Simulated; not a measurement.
## Point defect O interstitial in metastable rock-salt NbN

Level of theory: PBE, PAW (plane waves to 420 eV). Details: 64-site cell; 4×4×4 shifted k-points; start: void with 4N4Nb nearest; energies good to tenths of an eV; the relaxation kept the symmetry of the starting site; relaxed from one start, so a lower configuration may exist.

Neighbours after relaxation, in Å: of the O atom: Nb 2.03, Nb 2.03, Nb 2.03, Nb 2.03.

Formation energies E_f are those of the neutral cell. Chemical conditions: N-rich (Δμ(O) = -2.94 eV, bounded by Nb2O5 (C2/c); only phases computed here count, gases as isolated molecules at 0 K); Nb-rich (Δμ(O) = -3.71 eV, bounded by Nb2O5 (C2/c); only phases computed here count, gases as isolated molecules at 0 K). Reference phases: O: O2 molecule in a box.

The name describes the start; the neighbours show where the added atom ended.

| charge | moment (μB) | point group | largest move off a lattice site (Å) | E_f, N-rich (eV) | E_f, Nb-rich (eV) |
|---|---|---|---|---|---|
| 0 | not spin-polarised | Td | 0.34 | 1.88 | 2.65 |

Point groups are those of the whole cell at tolerances of 0.03 and 0.1 Å ("near" where only the looser one holds); none is given for unsettled states.
